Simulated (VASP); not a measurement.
**SrO: band gap against strain**

SrO (rock salt, Fm-3m, 16.915 Å³/atom and stress up to 0.08 GPa in the relaxed cell, cube axes along x, y and z) under a strain ε along a cube axis (axis z), the other axes held. PBEsol in VASP (plane waves, PAW), 600 eV, 10×10×10 Γ-centred mesh, Gaussian smearing 0.05 eV; ions are relaxed, or left where forces stay under 0.02 eV/Å, within the symmetry of each cell. Gaps are the smallest on the run's k-mesh, which can miss an edge that lies off it, without spin-orbit coupling; in all rows the valence edge lies at Γ and the conduction edge at about 1.2 Å⁻¹ from Γ.

Here s stands for strain and Eg for gap.

```
strain (%)  gap (eV)
----------  --------
-3.00              ?
-1.50           3.06
-1.00           3.09
-0.50           3.12
0.00            3.15
```

Q: Using a straight line, estimate the missing Eg at s = -3.00 from the other rows, showing the fit.

A: Means: s -0.75000, Eg 3.105. About the means, the sum of products is 0.075000 and the sum of squares of s is 1.2500; the slope is their ratio. Least squares gives Eg = 3.150 + 0.0600·s. Residuals (row less fit): 0.000, 0.000, 0.000, 0.000; standard error 0.000 (degrees of freedom: 2). Over these rows the gap moves by about 6 eV per unit strain; the zero residuals reflect gaps rounded to 0.01 eV, not an exact slope. At the withheld row, Eg = 3.150 + 0.0600 × (-3.0) = 2.970 eV. The calculation gives 2.96 eV, 0.010 eV below the prediction (5.3 % of the range of Eg in the table). The row lies outside the fitted rows, so this is an extrapolation. The scatter of the fitted rows lies at the last printed digit.

Rows are the converged runs of the series near zero and its far end, less any whose ions stayed unrelaxed beside relaxed ones; series whose fitted rows scatter by over a few per cent of the range, as at a crossing or softening among them, aren't shown in this form. Most that stay on the fit to the last digits aren't either.
